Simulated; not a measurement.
Sn, response to strain

Take Sn in the diamond structure (space group Fd-3m, No. 227; a = 6.655 Å; relaxed with 0.1 eV smearing) as the base. Axes: x, y, z lie along the cube axes.

Strains are applied to the cell and any free atomic positions relax; under biaxial strain the out-of-plane vector relaxes too; under stress the whole cell relaxes.

All numbers come from PBE (PAW; 420 eV plane waves; spin-orbit coupling left out).

Candidates:
(a) biaxial strain −3.96 %, plane normal [001], relaxed out of plane
(b) uniaxial strain ε_zz = +3.85 %
(c) uniaxial strain ε_zz = +1.82 %
(d) tensor shear ε_xz = +0.78 %
(e) uniaxial stress, 3 GPa tension along x

Notes on the quantities. energy relative to the base: free energy F.

### Question
Order them by energy relative to the base, highest first.

### Answer
(e) uniaxial stress, 3 GPa tension along x (+26 meV/atom), (a) biaxial strain −3.96 %, plane normal [001], relaxed out of plane (+22 meV/atom), (b) uniaxial strain ε_zz = +3.85 % (+8.8 meV/atom), (c) uniaxial strain ε_zz = +1.82 % (+2.0 meV/atom), (d) tensor shear ε_xz = +0.78 % (+0.7 meV/atom)

Stability under load was not tested beyond the relaxation.
